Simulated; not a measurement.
**A self-consistent single point of ZnO (P6_3mc, 4 atoms in the cell) with the unnamed code**

Computed with PBE0, default PAW files made with PBE (plane waves; the unnamed code).

Input:

Unnamed-code input:
```yaml
# ZnO
crystal:
  lattice:
    - [3.262278, 0.000000, 0.000000]
    - [-1.631139, 2.825215, 0.000000]
    - [0.000000, 0.000000, 5.262270]
  atoms:
    - { symbol: Zn, position: [0.666667, 0.333333, 0.500590] }
    - { symbol: Zn, position: [0.333333, 0.666667, 0.000590] }
    - { symbol: O, position: [0.666667, 0.333333, 0.879720] }
    - { symbol: O, position: [0.333333, 0.666667, 0.379720] }
basis:
  ecutwfc: 420.0
kpoints:
  mp_grid: { grid: [6, 6, 3] }
hamiltonian:
  xc: pbe0
  pseudopotentials: { kind: paw }
scf:
  occupations: { method: fixed }
output:
  forces: true
  eigenvalues: true
  stress: true
```

Output, abridged:

```
WARN the atoms were moved onto the symmetric positions of the space group found under crystal.symmetry.tolerance 1.0e-5 (fractional …
WARN output.stress: scf.convergence.dr2_threshold = 1e-7 eV (the SCF's general default) is looser than the 4e-10 eV advised for a printed stress (1e-10 eV for …
WARN output.stress: scf.exx.energy_threshold = 1e-6 eV is looser than the 4e-8 eV advised for a stress under a hybrid functional (1e-8 eV for each atom of the …
WARN dft: RAYON_NUM_THREADS=1 ignored (pool sized by the plan → 1); use --threads N
Pseudopotentials: kind: paw
Pseudopotential: Zn, paw, valence charge 12
Pseudopotential: O, paw, valence charge 6
davidson cushion auto → on  (no smearing: the cushion is to keep the highest requested band from converging to the state above it …
Crystal: 4 atoms, lattice volume = 48.500 Å³
Basis set: ecut = 420 eV, 965 PW (Γ), exchange–correlation on 48×48×72 points (8 copies of the dense FFT grid, shifted against one another)
Bands: 22, of which v1, the nominal top of the filled ones, is band 18 counted from 1 (17 counted from 0)
Symmetry: 12 space group operations
Space group: P63mc (ITA 186), of the structure as read, at distance tolerance 3.6e-5 Å
k-points: 14 of 108 (time reversal used)
PAW frozen core: Zn, regenerated for the run's functional, and the local potential with it
PAW frozen core: O, regenerated for the run's functional, and the local potential with it
Initial density: superposition of atomic densities (neutral atoms: chi_scale 0, normalization atom), corrected by the library's trained network
Initial wavefunctions: pseudopotential atomic-orbital guess
Eigensolver: davidson
Functional: x = pbe(κ = 0.804, μ = 0.2195149727645171), c = pbe(β = 0.06672455060314922), warm-up for x = 0.75 pbe(κ = 0.804, μ = 0.2195149727645171) + 0.25 exact, c = pbe(β = 0.06672455060314922)
   [... inner SCF lines left out ...]
SCF 1 stopped early in 3 iterations: F = -7773.694194 eV  dr2 = 1.24e-5
Functional: x = 0.75 pbe(κ = 0.804, μ = 0.2195149727645171) + 0.25 exact, c = pbe(β = 0.06672455060314922)
Exchange kernel: α = 0.2500, full range, Wigner–Seitz truncation, v(0) = 10367.3345 eV·Å³, q-mesh 6×6×3, nearest image of the exchange supercell L = 15.79 Å, …
SCF 2 stopped early in 7 iterations: F = -7773.727253 eV  dr2 = 6.51e-6
hybrid outer 1: dexx = +3.301e-2 eV, tail = 1.05e-4 eV
Exchange kernel: α = 0.2500, full range, Wigner–Seitz truncation, v(0) = 10367.3345 eV·Å³, q-mesh 6×6×3, nearest image of the exchange supercell L = 15.79 Å, …
SCF 3 converged in 5 iterations: F = -7773.726119 eV  dr2 = 4.28e-9
hybrid outer 2: dexx = +1.720e-6 eV, tail = 4.70e-8 eV, Δε = 4.86e-3 eV (about 1.38e-4 eV left of the loop's levels), ΔF = 8.79e-4 eV/Å (tail 3.07e-4)
hybrid SCF converged: 2 outer / 12 inner (+3 warm-up), last move |dexx| = 1.72e-6 eV, tail = 4.70e-8 eV
Stability not checked (fock_operator)
Free energy (F): -7773.726119 eV
Frozen-core exchange: fock
Harris-Foulkes:  -7773.726119 eV  (|F-HF|=3.94e-9)
Internal energy: -7773.726119 eV  (E = F + TS)
E sigma→0 (E₀):  -7773.726119 eV
Fermi energy:    5.282349 eV
--- Per-component energies (eV) ---
  E_band       = -31.207629
  E_kinetic    = 612.170087
  E_local      = -4051.805469  (includes V_loc(G=0)·N_el)
  E_nonlocal   = 1341.825069
  E_hartree    = 1674.701697
  E_xc         = -322.100775
  E_vxc        = -222.823343  (∫ρ·V_xc dr)
  E_exx        = -137.583132  (= α·E_x^exact, valence–valence)
  E_paw        = -3947.752186  (= ΣΔE_a)
  E_vpaw       = -784.819808  (= ΣTr[D̂ρ^β])
  E_aug_tail   = 0.004154  (compensation charges beyond the density's cutoff)
  E_ewald      = -2944.295589
  E_core_change = 1.110025  (= ΣΔE_core)
  E_smearing   = -0.000000  (= −TS)
  E_closure    = 0.000000  (closes the sum)
  Σ components = -7773.726119   (vs F -7773.726119, Δ=0.00e0)
--- Forces (eV/Å), atoms counted from 1 ---
  atom   1  Zn     0.00000000     0.00000000    -0.01404709
  atom   2  Zn     0.00000000    -0.00000000    -0.01404709
  atom   3  O      0.00000000    -0.00000000     0.01403613
  atom   4  O      0.00000000     0.00000000     0.01403613
  max |Σ_I F_I| component: 2.19e-5 eV/Å
--- Stress (GPa, compression-positive) ---
       -2.275250       0.000000      -0.000000
        0.000000      -2.275250       0.000000
       -0.000000       0.000000      -2.514622
  P = ⅓ Tr σ = -2.3550 GPa (-23.550 kbar)
  The stress holds the Pulay correction. Without it, at fixed plane waves, as pw.x and ABINIT print it: P = -2.9695 GPa
--- Band table (eV; the first three rows and the last of 14) ---
  k-point 0: bands = ["-14.0606", "-13.3420", "-1.3701", "-1.3701", "-1.3406", "-1.1850", "-1.1850", "-0.5523", "-0.3950", "-0.3950", "-0.2080", "-0.2080", "0.2952", "4.4489", "4.4489", "5.2120", "5.2823", "5.2823", "8.4407", "13.1899", "16.2484", "21.0065"]
  k-point 1: bands = ["-13.8875", "-13.5281", "-1.3983", "-1.3411", "-1.3411", "-1.2496", "-1.2496", "-1.2151", "-0.3342", "-0.3342", "-0.2399", "-0.2399", "1.7490", "3.7986", "4.6585", "4.6585", "5.0745", "5.0745", "10.0701", "12.2226", "17.0947", "19.5552"]
  k-point 2: bands = ["-13.9134", "-13.2790", "-1.4311", "-1.2915", "-1.2643", "-1.1485", "-1.0658", "-0.5772", "-0.4471", "-0.3971", "-0.1974", "0.0006", "0.4431", "3.4671", "4.0836", "4.1521", "5.0089", "5.0789", "9.8813", "14.2686", "16.1675", "18.8446"]
  k-point 13: bands = ["-13.2050", "-13.2050", "-1.2300", "-1.1180", "-1.1180", "-0.8523", "-0.5546", "-0.5546", "-0.4108", "-0.3699", "0.0753", "0.0753", "1.1908", "1.1908", "1.8345", "2.9092", "3.8272", "3.8272", "15.6654", "15.9343", "15.9343", "15.9728"]
```

The run converged, with 15 iterations in all over 3 SCF loops.

The starting cell comes from a database of computed structures (which also holds hypothetical and non-ambient phases and stackings), without a prior relaxation at this level. Its lattice was rescaled by a random factor within 2.5 % of one. The unnamed code's pressure includes its estimate of the finite-basis (Pulay) stress. Without the estimate this run gives -2.97 GPa.

Cost on one core of a shared machine: roughly 50 s.
